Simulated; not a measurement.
## ScAl3: response to strain

Base system: ScAl$_{3}$ in the Cu3Au type structure (space group Pm-3m, No. 221; a = 4.107 Å; relaxed with 0.1 eV smearing). Axes: x, y, z lie along the cube axes.

Strains are applied to the cell and any free atomic positions relax; under biaxial strain the out-of-plane vector relaxes too.

All numbers come from PBE, PAW, 420 eV (scalar-relativistic without spin-orbit coupling).

| biaxial strain, plane normal [001], relaxed out of plane (%) | out-of-plane strain (%) |
|---|---|
| -3 | 1.35 |
| -2.4 | ? |
| -1.8 | 0.80 |
| -1.2 | 0.53 |
| -0.6 | 0.27 |
| 0 | 0.00 |

### Question
Fit ε⊥ = −νε + γε² (strains in %) to the rows shown and predict the withheld row.

### Answer
Least squares on the printed values gives ν = 0.44 (the biaxial Poisson response) and γ = 0.004 (largest residual 0.01 %); this predicts 1.07 %, and the run gives 1.07 %, in agreement.

Whether these cells are dynamically stable was not tested. The final runs are not spin-polarised.
